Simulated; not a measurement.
## (CaTiO3)1/(SrVO3)8 cubic perovskite (001) superlattice on SrTiO3 (CaTiO3 held in this type, which need not be the stable form; untilted, as the cell's symmetry holds it, where a distortion can lie lower; ending in P4mm with a mean c/a of 0.97, so no longer cubic)

A (001) superlattice of 1 unit cells of CaTiO3 and 8 of SrVO3 (both in the cubic perovskite type), in-plane lattice that of SrTiO3; the cell holds Ca1O27Ti1Sr8V8 (CaTiO3 held in this type, which need not be the stable form; untilted, as the cell's symmetry holds it, where a distortion can lie lower; ending in P4mm with a mean c/a of 0.97, so no longer cubic).

Calculation: PBE (plane waves to 420 eV, PAW). Spin–orbit coupling is left out; the runs are not spin-polarised. Its k-point mesh 9×9×1, Fermi–Dirac width 0.05 eV.

- period = 34.27 Å
- in-plane lattice vector = 3.936 Å
- strain of bulk CaTiO3 held on this lattice, in plane and along the normal = +1.40 %, then -0.79 %
- strain of bulk SrVO3 held on this lattice, in plane and along the normal = +2.03 %, then -1.38 %

```xyz
45
Lattice="3.9365 0.0000 0.0000 0.0000 3.9365 0.0000 0.0000 0.0000 34.2654" Properties=species:S:1:pos:R:3 pbc="T T T"
Ca     0.0000     0.0000    -0.0330
O      1.9682     1.9682    -0.0581
Ti     1.9682     1.9682     1.8689
O      1.9682     0.0000     1.8417
O      0.0000     1.9682     1.8417
Sr     0.0000     0.0000     3.8236
O      1.9682     1.9682     3.8367
V      1.9682     1.9682     5.7521
O      1.9682     0.0000     5.7436
O      0.0000     1.9682     5.7436
Sr     0.0000     0.0000     7.6409
O      1.9682     1.9682     7.6407
V      1.9682     1.9682     9.5420
O      1.9682     0.0000     9.5426
O      0.0000     1.9682     9.5426
Sr     0.0000     0.0000    11.4468
O      1.9682     1.9682    11.4501
V      1.9682     1.9682    13.3469
O      1.9682     0.0000    13.3473
O      0.0000     1.9682    13.3473
Sr     0.0000     0.0000    15.2472
O      1.9682     1.9682    15.2447
V      1.9682     1.9682    17.1509
O      1.9682     0.0000    17.1486
O      0.0000     1.9682    17.1486
Sr     0.0000     0.0000    19.0497
O      1.9682     1.9682    19.0498
V      1.9682     1.9682    20.9476
O      1.9682     0.0000    20.9499
O      0.0000     1.9682    20.9499
Sr     0.0000     0.0000    22.8519
O      1.9682     1.9682    22.8534
V      1.9682     1.9682    24.7527
O      1.9682     0.0000    24.7518
O      0.0000     1.9682    24.7518
Sr     0.0000     0.0000    26.6519
O      1.9682     1.9682    26.6488
V      1.9682     1.9682    28.5542
O      1.9682     0.0000    28.5577
O      0.0000     1.9682    28.5577
Sr     0.0000     0.0000    30.4640
O      1.9682     1.9682    30.4608
V      1.9682     1.9682    32.3500
O      1.9682     0.0000    32.3718
O      0.0000     1.9682    32.3718
```
